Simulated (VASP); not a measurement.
**CaO: stress against strain**

CaO (rock salt, Fm-3m, 13.911 Å³/atom and stress up to 0.18 GPa in the relaxed cell, cube axes along x, y and z) under an equal strain ε along x and y, with z held. r2SCAN in VASP (plane waves, PAW), 600 eV, 12×12×12 Γ-centred mesh, Gaussian smearing 0.05 eV; ions are relaxed, or left where forces stay under 0.02 eV/Å, within the symmetry of each cell. Stress is positive for a compressed cell.

Here s stands for strain and y for stress xx.

| strain (%) | stress xx (GPa) |
|---|---|
| -1.50 | 4.65 |
| -1.00 | 2.93 |
| -0.50 | 1.33 |
| 0.00 | -0.18 |
| 0.50 | -1.58 |
| 1.00 | -2.89 |
| 1.50 | -4.12 |
| 3.00 | ? |

The 7 complete rows are fitted with a straight line, y against s. Means: s 0, y 0.020. About the means, the sum of products is -20.430 and the sum of squares of s is 7.0000; the slope is their ratio. Least squares gives y = 0.020 - 2.9186·s. Residuals (row less fit): 0.252, -0.009, -0.149, -0.200, -0.141, 0.009, 0.238; standard error 0.201 (degrees of freedom: 5). The slope gives the elastic constants C11 + C12 = 292 ± 8 GPa (± standard error of the fit, which holds the terms cut off).

Problem. Estimate the missing y (s = 3.00); what did the run itself give?

Solution. y = 0.020 - 2.9186 × 3.0 = -8.736 GPa. The calculation gives -7.31 GPa, 1.426 GPa above the prediction (11.9 % of the range of y in the table). The row lies outside the fitted rows, so this is an extrapolation. From the scatter of the fitted rows alone, a prediction at this place has a standard error of 0.314 GPa, so the miss is 4.5 times that.

A polynomial of degree 2 through the 12 other runs of the series gives -7.18 there, so most of the miss is curvature that the fit leaves out. Rows are the converged runs of the series near zero and its far end, less any whose ions stayed unrelaxed beside relaxed ones; series whose fitted rows scatter by over a few per cent of the range, as at a crossing or softening among them, aren't shown in this form. Most that stay on the fit to the last digits aren't either.
